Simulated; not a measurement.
Antifluorite Li2Te, treated with B3LYP (VWN-RPA form) (PAW).

Settings: plane-wave cutoff 460 eV, 8×8×8 k mesh, Fermi–Dirac smearing 0.01 eV, scalar-relativistic PAW data made under PBE.

Pressure at four volumes; x = ln(V/23.388 Å³). One pressure is withheld.

| V (Å³/atom) | x | P (GPa) |
|---|---|---|
| 22.414 | -0.0425 | ? |
| 22.886 | -0.0217 | 0.677 |
| 23.388 | 0.0000 | 0.091 |
| 24.646 | 0.0524 | -1.131 |

**Question.** Pass a parabola P(x) through the three rows shown, estimate the bulk modulus and its pressure derivative near zero pressure, and predict the withheld pressure.

**Answer.** Slopes between the rows: (0.091 − (0.677))/(0.0000 − (-0.0217)) = -27.00 and (-1.131 − (0.091))/(0.0524 − (0.0000)) = -23.32 GPa. Their difference over the span 0.0741 is c = 3.68/0.0741 = 49.7 GPa, so P(x) = 0.677 + (-27.00)(x − (-0.0217)) + 49.7 (x − (-0.0217))(x − (0.0000)). At the middle row B = −dP/dx = −[-27.00 + 49.7 × 0.0217] = 25.9 GPa, and B′ = dB/dP = 2c/B = 3.8. At x = -0.0425 the parabola gives 1.283 GPa; the run gives 1.287 GPa. The Birch–Murnaghan fit to the energies at all volumes has B0 = 25.5 GPa and B′ = 3.9.

Spin–orbit coupling is not included.

The program is a code for electronic structure.
